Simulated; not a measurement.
**Pressure series in La2O3**

Consider La2O3 (space group P-3m1, No. 164; a = 3.906 Å, c = 6.040 Å).

Cell and atoms are relaxed at each pressure.

Calculations: PBEsol/PAW, no spin-orbit coupling.

```
variant           c/a ratio  shortest interatomic distance  band gap
----------------  ---------  -----------------------------  --------
base                  1.546                        2.349 Å   3.77 eV
pressure −2 GPa       1.559                        2.357 Å   3.77 eV
pressure −1 GPa       1.552                        2.353 Å   3.77 eV
pressure 3 GPa        1.527                        2.338 Å   3.77 eV
pressure 7 GPa        1.502                        2.326 Å   3.75 eV
pressure 15 GPa       1.453                            ___   3.69 eV
pressure 30 GPa       1.389                        2.277 Å       ___
pressure 50 GPa       1.350                        2.227 Å   3.60 eV
pressure 75 GPa       1.327                        2.175 Å   3.56 eV
pressure 100 GPa      1.316                            ___   3.46 eV
```

Task: Complete the table.

Result: 
- pressure 15 GPa, shortest interatomic distance: 2.307 Å
- pressure 30 GPa, band gap: 3.61 eV
- pressure 100 GPa, shortest interatomic distance: 2.134 Å

Load acts through the strain it causes; cell and atoms are relaxed under it. No phonon test of stability was made. No other phases were tried under pressure.
